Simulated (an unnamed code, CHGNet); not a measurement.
For TaS2 (P6₃/mmc, No. 194; undistorted form, which takes a superstructure on cooling), the machine-learned potential CHGNet 0.3.0 (trained on PBE and PBE+U data) gives:

```
Property                           Value
------------------------------  --------
equilibrium lattice constant a   3.345 Å
c axis length                   13.612 Å
```

Question: What does PBEsol (PAW; the unnamed code) give for the same quantities?

Answer: 
- lattice constant a: 3.294 Å (drops by 1.5 %)
- lattice parameter c: 12.090 Å (shrinks by 11 %)

Changes are worked out from the printed values.

Unless a cell is named, each level is at its own relaxed cell (CHGNet 0.3.0 21.99, PBEsol 18.93 Å³/atom).

Levels without +SOC leave out spin–orbit coupling, which shifts energies and cells of such heavy elements.

Caveats: CHGNet 0.3.0 keeps the same layer structure as PBEsol, and its longer c is a wider gap between the layers. Neither level has a dispersion correction, so the layer spacing is uncertain. The unnamed code's density-functional and Hartree–Fock values are scalar-relativistic unless marked +SOC, with PAW data made under PBE.
